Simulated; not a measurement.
# Response to strain in Mg2Sn

Base system: Mg2Sn (space group Fm-3m, No. 225; a = 6.818 Å; relaxed with 0.1 eV smearing). Axes: x, y, z lie along the cube axes.

Strains are applied to the cell and any free atomic positions relax; under biaxial strain the out-of-plane vector relaxes too.

The values are results of DFT with PBE, PAW potentials and a 420 eV plane-wave cutoff, scalar-relativistic without spin-orbit coupling, not measurements.

Candidates:
(a) biaxial strain −1.50 %, plane normal [001], relaxed out of plane
(b) biaxial strain +1.50 %, plane normal [001], relaxed out of plane
(c) biaxial strain −3.00 %, plane normal [001], relaxed out of plane
(d) biaxial strain −2.50 %, plane normal [001], relaxed out of plane
(e) biaxial strain +2.00 %, plane normal [001], relaxed out of plane

Task: Order them by out-of-plane strain, lowest first.

Result: (e) biaxial strain +2.00 %, plane normal [001], relaxed out of plane (-1.49 %), (b) biaxial strain +1.50 %, plane normal [001], relaxed out of plane (-1.11 %), (a) biaxial strain −1.50 %, plane normal [001], relaxed out of plane (+1.09 %), (d) biaxial strain −2.50 %, plane normal [001], relaxed out of plane (+1.82 %), (c) biaxial strain −3.00 %, plane normal [001], relaxed out of plane (+2.20 %)

Whether these cells are dynamically stable was not tested.
